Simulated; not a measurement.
Base system: InP in the zinc blende structure (space group F-43m, No. 216; a = 5.8784 Å). Axes: x, y, z lie along the cube axes.

The values are results of an electronic-structure code, PBEsol, PAW, cutoff 420 eV, spin-orbit coupling left out, not measurements.

Strains are applied to the cell and any free atomic positions relax; under biaxial strain the out-of-plane vector relaxes too.

One change was made to it. Results:

```json
[
 {"quantity": "volume per atom", "base": "25.39 Å³", "after": "25.92 Å³"},
 {"quantity": "energy relative to the base (free energy F)", "base": "0 meV/atom", "after": "+8.3 meV/atom"},
 {"quantity": "valence-band top at Γ (three highest levels, from the VBM)", "base": "0.00, 0.00, 0.00 eV", "after": "0.00, -0.23, -0.23 eV"},
 {"quantity": "gap character", "base": "direct at Γ", "after": "direct at Γ"}
]
```

Task: Which change produced these results?
A) biaxial strain +2.50 %, plane normal [001], relaxed out of plane
B) biaxial strain +3.00 %, plane normal [001], relaxed out of plane
C) biaxial strain −1.00 %, plane normal [001], relaxed out of plane

Result: A, biaxial strain +2.50 %, plane normal [001], relaxed out of plane. For comparison, the energy relative to the base in the other runs: biaxial strain +3.00 %, plane normal [001], relaxed out of plane gives +12 meV/atom; biaxial strain −1.00 %, plane normal [001], relaxed out of plane gives +1.4 meV/atom.

No phonon test of stability was made. A zero or small gap of InP under biaxial strain +2.50 %, plane normal [001], relaxed out of plane and InP under biaxial strain +3.00 %, plane normal [001], relaxed out of plane can be the functional's error rather than a property of the material. Labels are those of the standard path for the cell's own space group.
